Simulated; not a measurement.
Consider CuAu (space group P4/mmm, No. 123; a = 2.869 Å, c = 3.645 Å; relaxed with 0.1 eV smearing). Axes: x, y, z lie along a, b, c of the conventional cell.

Calculations: PBE (PAW, no SOC).

Base values:

The shortest interatomic distance is 2.727 Å and the pressure is 0.0 GPa.

Now apply this change: uniaxial strain ε_xx = −1.00 %, all other strain components held at zero, atoms relaxed at fixed cell.

Question: How does this affect the energy relative to the base?

Answer: The energy increases by 0.8 meV/atom.

Question: What happens to the shortest interatomic distance?

Answer: The shortest interatomic distance drops by 0.0075 Å to 2.720 Å.

Question: Predict the new pressure.

Answer: The pressure (mean of the normal stresses, compression positive) goes from zero to 1.5 GPa.

No phonon test of stability was made. All final runs are without spin polarisation.
